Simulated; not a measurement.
The reference is AlN in the rock salt structure (space group Fm-3m, No. 225; a = 4.045 Å; a model cell, its experimental status unchecked).

Modification: every lattice vector is shortened by 4.25 %, atoms relaxed at fixed cell.

Levels (PAW): PBEsol (420 eV, no spin-orbit coupling); r2SCAN (500 eV, no SOC).

The geometry is relaxed with PBEsol.

| Property | Result |
|---|---|
| PBEsol electron mass | 1.0 mₑ along k, 0.24 mₑ across (at X) |
| PBEsol smallest direct gap | 7.61 eV |
| PBEsol band gap | 4.88 eV |
| PBEsol pressure | 44.22 GPa |

With r2SCAN at the same geometry, the electron mass stays 1.0 mₑ along k, 0.24 mₑ across (at X); the smallest direct gap goes up by 0.903 eV to 8.52 eV; the band gap increases by 0.895 eV (4.88 eV → 5.77 eV); the pressure drops by 0.35 GPa (44.22 GPa → 43.87 GPa).

Single points use the geometry relaxed with PBEsol. Their cutoffs differ, which shifts pressures a little. The cells carry an imposed strain or load. Masses are band curvatures over ±0.01 Å⁻¹ around the edge. Along k means along the line from Γ to the band edge. No phonon test of stability was made. The base started in P3_121 and relaxed to Fm-3m at this level. This is not the structure that AlN has at room temperature and ambient pressure.
